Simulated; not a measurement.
# A computed series for HfS2: carrier doping

Start from HfS2 in the CdI2 type structure (space group P-3m1, No. 164; a = 3.630 Å, c = 5.879 Å; layered, stacked along the Cartesian z axis).

Carriers are added at fixed cell with a uniform background; the Fermi–Dirac width is that of 300 K.

Computed with Kohn–Sham DFT with the r2SCAN+rVV10 functional, run with PAW and 500 eV plane waves, no spin-orbit coupling.

Notes on the quantities. Fermi level from band edge: Fermi level relative to the doped band's edge (positive inside the band; to 0.05 eV).

```
case                      gap between the host's bands  Fermi level from band edge
------------------------  ----------------------------  --------------------------
undoped                                        1.33 eV                           –
electrons 1.0×10^21 cm⁻³                       1.33 eV                    +0.15 eV
electrons 1.5×10^21 cm⁻³                       1.34 eV                    +0.20 eV
electrons 2.0×10^21 cm⁻³                       1.34 eV                    +0.20 eV
holes 1.0×10^21 cm⁻³                           1.36 eV                    +0.15 eV
holes 1.5×10^21 cm⁻³                           1.37 eV                    +0.25 eV
holes 2.0×10^21 cm⁻³                           1.38 eV                    +0.30 eV
```

Charged cell with a jellium background: band edges are those of the host's band count, energies are not comparable with the neutral cell, and many-body gap narrowing is missing. With Hf present, leaving out spin-orbit coupling can change the band edges. Whether these cells are dynamically stable was not tested.
